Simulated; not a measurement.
Starting geometry of a relaxation of a model of amorphous Mo26Si52 on silicon (001), as a machine-learned potential (CHGNet) left it. It is a model cell: composition and starting density were chosen by hand.

```xyz
134
Lattice="10.9400 0.0000 0.0000 0.0000 10.9400 0.0000 0.0000 0.0000 20.8775" Properties=species:S:1:pos:R:3 pbc="T T T"
Si     0.1090     2.8106     0.0154
Si     2.7666    10.6648     0.2346
Si     9.8688     7.4287    20.2737
Si     1.7913     4.8581    20.2745
Si     5.2969     2.9946     0.1640
Si     8.0775     0.1931     0.2146
Si     5.3987     8.0068     0.1970
Si     8.2273     5.3742     0.2909
Si     1.3503     4.0400     1.6117
Si     4.0488     1.2968     1.5166
Si     1.3998     9.5571     1.7595
Si     4.0425     6.8762     1.7430
Si     6.7676     4.1512     1.6413
Si     9.6014     1.4384     1.5261
Si     6.7789     9.6194     1.5333
Si     9.5203     6.8214     1.6499
Si     0.0002     0.0451     3.0324
Si     2.7078     2.6531     3.0024
Si    10.9329     5.4542     3.0034
Si     2.7150     8.2171     3.1731
Si     5.4245     0.0022     2.9917
Si     8.1842     2.7644     2.9712
Si     5.4163     5.4881     3.0551
Si     8.1734     8.2940     2.9482
Si     1.3616     1.3359     4.5075
Si     4.0340     4.0510     4.4255
Si     1.3595     6.8287     4.5338
Si     4.0607     9.5803     4.5681
Si     6.7912     1.4070     4.3826
Si     9.5373     4.1042     4.4116
Si     6.8118     6.9320     4.3441
Si     9.5608     9.6035     4.3954
Si    10.9364     2.7388     5.8748
Si     2.6994    10.9329     6.0644
Si    10.8871     8.1888     5.9458
Si     2.7464     5.4210     5.8748
Si     5.3897     2.7397     5.9266
Si     8.1661     0.0584     5.7445
Si     5.4856     8.1801     5.8600
Si     8.0944     5.5268     5.7510
Si     1.3588     4.1164     7.3060
Si     4.1405     1.4348     7.4436
Si     1.1358     9.6105     7.4934
Si     4.6170     6.3079     7.0550
Si     6.3601     4.5337     7.0533
Si     9.3850     1.4501     7.2107
Si     6.8686     9.6514     7.1754
Si     9.4584     6.7815     7.2503
Si    10.6137     0.1661     8.7244
Si     2.8767     2.9647     8.8166
Si    10.3864     5.0251     8.4819
Si     2.0385     8.4590     9.4129
Si     5.9857     0.2958     8.6997
Si     8.4154     3.3627     8.3476
Si     4.2837     4.2706    10.4432
Si     8.2675     8.3503     8.5500
Mo     3.5548     8.4831    11.5555
Mo     1.0782     3.2735    18.2167
Mo     4.1133     0.3202    12.3639
Mo     8.5588     4.4667    12.8846
Mo     2.3344     2.5896    14.2272
Mo     0.6393     8.2723    11.4663
Mo     1.8567     3.9189    11.3919
Mo     5.8010     2.8945     8.8659
Mo     4.6187     6.4533    14.2307
Mo     0.4652     4.9764    14.3940
Mo     9.1944     6.4360    15.4689
Mo     6.3582     2.2104    13.4702
Mo     4.3612     1.0350    19.5412
Mo     4.2159     8.1910    17.2404
Mo     8.9339     7.4854    12.3808
Mo     3.8550     2.5015    16.9206
Mo     9.9772     3.5234    10.4357
Mo     2.0582     9.8107    18.7707
Mo     5.6675     3.9573    18.4455
Mo     3.8177     9.3978    14.5695
Mo     6.0754     8.4556    12.8663
Mo    10.6066     0.4313    11.2685
Mo    10.2861     5.0318    19.5589
Mo     3.0623     5.5932    18.2090
Mo     8.2244     1.1996     9.5740
Mo     7.7391    10.4544    12.0688
Si     0.3939     8.3341    17.3202
Si     1.1415     7.2245    19.2484
Si     6.8590     1.8062    19.8073
Si     7.9810     3.8614    19.2259
Si     2.7939     5.0026    13.4094
Si     1.7140     1.3169    19.7170
Si     6.1037     1.3772    11.0448
Si     1.7136     0.9690    17.2769
Si     5.3180     6.6345    19.0209
Si     7.3770     4.8278    16.6295
Si     6.1454    10.6385    14.0976
Si    10.7960     2.9840    12.8811
Si     2.2398     4.3375    16.1516
Si     3.9381    10.8220    17.1920
Si     8.6185     5.7013    10.5917
Si     6.0818     1.1366    17.6733
Si     7.7617     8.1273    18.9326
Si     9.4145     9.2932    10.4224
Si     2.3014     6.3686    10.8953
Si     5.9938     4.6394    12.8438
Si     8.6467     1.9228    12.1126
Si    10.0917     9.7240    13.0754
Si     4.2982     0.9965    14.8910
Si     0.3147     2.6955    15.7410
Si     7.3975     3.5477    10.7184
Si     2.5627     6.8104    15.9090
Si     5.9844     8.3653    15.4599
Si     4.8628     6.3492    11.5481
Si     7.2154     6.3963    13.9713
Si     0.3370     5.6890    17.1194
Si     8.7602     6.2487    17.9433
Si     8.2369     8.8465    14.4266
Si     1.8101     1.4450    12.1074
Si     2.0455     9.5719    16.2177
Si     5.5224     9.9017    10.6944
Si     4.5880     3.8254    14.7192
Si     1.8748     9.9629    13.0445
Si     0.0121     7.4875    13.9453
Si     2.1184    10.4494    10.6578
Si     3.3902     3.3417    19.3792
Si     1.0065     2.0090     9.8192
Si     4.3985     9.3918    19.5330
Si     9.0259     8.5402    16.8455
Si     9.1892     3.8426    15.2102
Si    10.7929     5.6482    11.8819
Si     6.3327     9.5297    17.5381
Si     5.1796     5.8282    16.6515
Si     2.3130     7.4704    13.4945
Si     6.3477     2.7518    15.9820
Si     7.2231     8.0880    10.6364
Si     9.6368     3.4185    17.5890
Si     4.1074     2.8625    12.3481
```

All values below come from PBE, scalar-relativistic without spin-orbit coupling (plane waves to 420 eV, PAW). Sampling: the zone centre alone; Fermi-Dirac width 0.05 eV; no spin polarisation. One k-point is coarse where levels lie close to the Fermi energy, as here: forces can move by some tenths of an eV/Å on a denser mesh. The cell may change along c alone.

Cut-offs for bonds: Si-Si 2.74 Å, Si-Mo 3.02 Å, Mo-Mo 3.76 Å.

Task: What does the relaxation do?

Result: The energy falls by 108 meV/atom in 60 steps, and the largest force component goes from 1.47 to 0.026 eV/Å. The run converged. The volume changes by -5.3 %, to 2365.2 Å³ (the energy change holds a step of up to some meV/atom where a fresh plane-wave basis is taken at the new cell). Stress components of up to 1.1 GPa stay. Mean coordination at one set of cut-offs (metal atoms count anions alone where O, N, F or Cl are present; crystal and film together): Si 5.45 to 5.35, Mo 11.96 to 11.69. A later run seeded with moments lost them.

Task: How do the atoms move (Å, apart from the cell's own change and a common shift)?

Result: 
| atom | dx | dy | dz |
|---|---|---|---|
| Si99 | 1.80 | 0.82 | 0.91 |
| Si106 | 0.57 | -1.74 | -1.09 |
| Si83 | -0.70 | 1.65 | 0.59 |
| Si3 | 1.24 | 0.14 | 0.74 |
| Si126 | 0.89 | 0.42 | 0.89 |
| Si121 | 1.04 | 0.21 | -0.79 |
| Si120 | -0.25 | 0.68 | 1.06 |
| Si134 | 0.17 | -0.05 | -1.20 |
| Si4 | 0.83 | 0.58 | 0.58 |
| Si55 | 0.16 | 0.67 | -0.89 |
| Si133 | -0.55 | -0.40 | 0.89 |
| Mo60 | -0.05 | 0.12 | 1.06 |
| Mo63 | 0.19 | 0.13 | -1.04 |
| Mo78 | 0.07 | 0.53 | 0.91 |
| Si97 | -0.47 | -0.11 | 0.91 |
| Si112 | -0.21 | 0.10 | 0.97 |
| Si86 | -0.42 | 0.88 | 0.17 |
| Si113 | 0.24 | 0.62 | 0.72 |
| Mo66 | -0.09 | 0.89 | -0.24 |
| Si8 | -0.61 | 0.51 | 0.45 |
| Mo79 | -0.48 | 0.01 | 0.77 |
| Si115 | 0.31 | 0.06 | -0.85 |
| Mo61 | -0.29 | 0.37 | -0.75 |
| Si85 | 0.54 | -0.50 | -0.47 |
| Si105 | -0.68 | 0.35 | -0.35 |
| Si95 | -0.75 | -0.16 | -0.34 |
| Si49 | 0.20 | 0.39 | -0.70 |
| Si5 | 0.65 | -0.08 | -0.49 |
| Si42 | -0.05 | -0.74 | 0.32 |
| Si90 | -0.76 | 0.09 | -0.15 |
| Si87 | -0.27 | 0.32 | -0.65 |
| Si123 | -0.77 | 0.04 | 0.01 |
| Si94 | -0.25 | 0.21 | 0.66 |
| Mo72 | -0.43 | 0.45 | -0.37 |
| Si129 | -0.59 | -0.28 | -0.29 |
| Si114 | -0.35 | 0.55 | 0.30 |
| Si111 | -0.20 | 0.26 | 0.63 |
| Si118 | -0.43 | 0.31 | -0.47 |
| Si51 | 0.49 | 0.04 | 0.47 |
| Si84 | 0.55 | 0.36 | -0.17 |
| Si98 | 0.12 | -0.56 | -0.36 |
| Si103 | -0.19 | 0.35 | 0.54 |
| Si96 | -0.31 | 0.47 | -0.34 |
| Mo71 | -0.10 | 0.10 | 0.64 |
| Mo67 | -0.08 | 0.12 | 0.62 |
| Si101 | -0.27 | 0.27 | -0.51 |
| Si52 | -0.44 | 0.42 | 0.08 |
| Si46 | -0.57 | -0.01 | -0.16 |
| Si11 | -0.15 | -0.56 | 0.03 |
| Si50 | 0.47 | -0.08 | -0.33 |
| Mo68 | -0.41 | 0.29 | -0.26 |
| Mo73 | -0.36 | 0.22 | 0.37 |
| Si6 | 0.21 | -0.49 | -0.15 |
| Si93 | -0.23 | 0.43 | 0.26 |
| Si125 | -0.37 | 0.36 | 0.17 |
| Si10 | -0.07 | -0.38 | -0.38 |
| Si100 | 0.12 | 0.47 | 0.23 |
| Mo82 | -0.03 | 0.33 | 0.42 |
| Si110 | 0.21 | 0.33 | -0.36 |
| Si116 | -0.30 | -0.37 | -0.21 |
| Si16 | 0.22 | -0.44 | 0.17 |
| Mo81 | 0.44 | -0.25 | 0.08 |
| Si119 | 0.01 | 0.31 | -0.39 |
| Si33 | 0.17 | -0.43 | 0.18 |
| Si19 | 0.20 | -0.36 | 0.26 |
| Si53 | 0.33 | -0.30 | -0.20 |
| Si2 | -0.36 | -0.33 | 0.00 |
| Si132 | 0.06 | -0.46 | 0.13 |
| Si30 | 0.16 | -0.41 | 0.19 |
| Mo58 | -0.47 | 0.01 | 0.00 |
| Si128 | -0.03 | -0.37 | 0.29 |
| Si47 | 0.18 | -0.40 | -0.13 |
| Si127 | -0.18 | 0.32 | -0.24 |
| Si40 | 0.36 | -0.20 | 0.14 |
| Si92 | 0.26 | -0.34 | 0.07 |
| Mo69 | 0.14 | 0.31 | -0.27 |
| Mo70 | -0.41 | -0.06 | -0.01 |
| Si38 | -0.03 | -0.33 | -0.24 |
| Si48 | 0.30 | -0.10 | 0.26 |
| Si107 | -0.38 | -0.03 | 0.14 |
| Si109 | -0.36 | 0.18 | 0.03 |
| Si31 | 0.17 | -0.35 | 0.02 |
| Si44 | 0.16 | -0.32 | 0.14 |
| Mo74 | 0.15 | 0.22 | -0.28 |
| Si22 | 0.17 | -0.35 | -0.01 |
| Si21 | -0.05 | -0.30 | -0.24 |
| Si12 | 0.09 | -0.35 | -0.14 |
| Si29 | -0.03 | -0.32 | -0.21 |
| Si89 | 0.21 | -0.22 | -0.23 |
| Si20 | 0.12 | -0.35 | -0.05 |
| Si14 | 0.12 | -0.34 | -0.12 |
| Si37 | 0.26 | -0.25 | -0.09 |
| Si104 | -0.10 | 0.15 | 0.32 |
| Si130 | -0.20 | 0.31 | 0.04 |
| Si108 | -0.27 | -0.24 | -0.07 |
| Mo65 | -0.13 | 0.26 | -0.22 |
| Si131 | -0.33 | -0.10 | -0.11 |
| Si15 | 0.09 | -0.34 | -0.10 |
| Si34 | 0.20 | -0.22 | -0.20 |
| Si28 | 0.16 | -0.30 | -0.13 |
| Mo62 | -0.25 | 0.10 | 0.24 |
| Si23 | 0.05 | -0.35 | 0.05 |
| Si13 | 0.12 | -0.33 | 0.06 |
| Si102 | 0.13 | 0.32 | 0.09 |
| Mo64 | 0.01 | -0.30 | -0.19 |
| Si18 | 0.15 | -0.22 | -0.23 |
| Si26 | 0.07 | -0.35 | 0.01 |
| Mo76 | -0.17 | 0.28 | -0.11 |
| Si24 | 0.11 | -0.32 | -0.07 |
| Si39 | 0.09 | -0.33 | 0.00 |
| Mo75 | -0.10 | 0.11 | -0.30 |
| Si122 | -0.28 | 0.01 | -0.18 |
| Si36 | 0.16 | -0.27 | 0.07 |
| Si117 | -0.05 | -0.21 | -0.24 |
| Si27 | 0.16 | -0.26 | 0.09 |
| Si17 | 0.11 | -0.28 | -0.06 |
| Mo80 | -0.30 | -0.07 | 0.00 |
| Si25 | 0.19 | -0.20 | -0.13 |
| Si91 | -0.20 | -0.15 | -0.17 |
| Si32 | 0.11 | -0.27 | -0.06 |
| Si43 | 0.07 | 0.03 | -0.28 |
| Mo59 | 0.16 | 0.09 | -0.22 |
| Si56 | 0.20 | -0.03 | 0.20 |
| Mo77 | 0.05 | 0.27 | -0.07 |
| Si45 | 0.20 | -0.14 | -0.12 |
| Si41 | 0.12 | -0.24 | 0.06 |
| Si124 | 0.10 | 0.24 | 0.04 |
| Si7 | 0.10 | -0.18 | -0.09 |
| Si35 | 0.11 | -0.18 | -0.04 |
| Si54 | -0.07 | -0.04 | 0.20 |
| Mo57 | -0.10 | 0.04 | -0.13 |
| Si1 | -0.11 | -0.11 | -0.05 |
| Si9 | 0.06 | -0.09 | -0.11 |
| Si88 | 0.10 | 0.07 | -0.06 |
